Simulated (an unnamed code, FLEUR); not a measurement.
# Mo4C3 (R-3m, 7 atoms in the cell) computed with different codes at matched settings

Self-consistent single point.

```
CELL_PARAMETERS angstrom
      1.54849     0.89402     9.71446
     -1.54849     0.89402     9.71446
      0.00000    -1.78804     9.71446
ATOMIC_POSITIONS crystal
  Mo 0.87823 0.87823 0.87823
  Mo 0.12177 0.12177 0.12177
  Mo 0.37539 0.37539 0.37539
  Mo 0.62461 0.62461 0.62461
  C  0.25602 0.25602 0.25602
  C  0.74398 0.74398 0.74398
  C  0.50000 0.50000 0.50000
```

Shared settings, as the unnamed code writes them: kpoints.mp_grid.grid = 4 4 4; scf.occupations.method = gaussian; scf.occupations.width = 0.272 eV. Potentials and cutoffs stand in the table.

```csv
code,model,largest force (eV/Å),cutoff
unnamed code,"PBEsol, PAW files made with PBE",0.661,default
FLEUR,"PBEsol, all-electron FLAPW (FLEUR), scalar-relativistic valence",0.669,Kmax 4.7 1/bohr
```

Size of the force on each atom (eV/Å): Sizes of forces hide their directions.

```tsv
code	Mo1	Mo2	Mo3	Mo4	C5	C6	C7
unnamed code	0.162	0.162	0.661	0.661	0.120	0.120	0.000
FLEUR	0.158	0.158	0.669	0.669	0.111	0.111	0.000
```

On the unnamed code's run: spin polarisation is off.

The spread over the programs that give each value: largest force within 0.008 eV/Å.

FLEUR treats all electrons, but the usual bases taken here (sphere radii, linearisation, local orbitals, empty states) were not tested for convergence, so the values are no reference for the others.

On the base mesh (6 6 6) the same programs gave: the unnamed code largest force 0.124 eV/Å, pressure -9.26 GPa.

Most of the largest force in the table thus comes from the coarse 4 4 4 mesh: the table compares the programs at equal settings and doesn't give converged forces.

The starting cell comes from a database of computed structures (which also holds hypothetical and non-ambient phases and stackings), without a prior relaxation at this level.

Keys are those of the unnamed code.
